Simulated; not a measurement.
We consider K₂PtCl₆ (Fm-3m, No. 225, 9 atoms in the cell; start COD 2105524), described by PBEsol (PAW).

Settings: plane-wave cutoff 520 eV, 6×6×6 k mesh, Fermi–Dirac smearing 0.01 eV, scalar-relativistic PAW data made under PBE.

Cell (measured lattice):

```
K2PtCl6
1.0
    0.00000     4.87150     4.87150
    4.87150     0.00000     4.87150
    4.87150     4.87150     0.00000
Pt K Cl
1 2 6
Direct
  0.00000   0.00000   0.00000
  0.75000   0.75000   0.75000
  0.25000   0.25000   0.25000
  0.76260   0.76260   0.23740
  0.23740   0.23740   0.76260
  0.76260   0.23740   0.76260
  0.23740   0.76260   0.23740
  0.23740   0.76260   0.76260
  0.76260   0.23740   0.23740
```

### Question
Give the computed band gap and Γ–Γ gap.

### Answer

- band gap = 1.73 eV
- Γ–Γ gap = 3.01 eV

Note: the file's cell can be that of a phase stable at another temperature; cell and atoms aren't relaxed at this level (largest force component 0.07 eV/Å).

Spin–orbit coupling is not included.

The computed numbers hold no vibrational or temperature effects.

The program is a code for electronic structure.
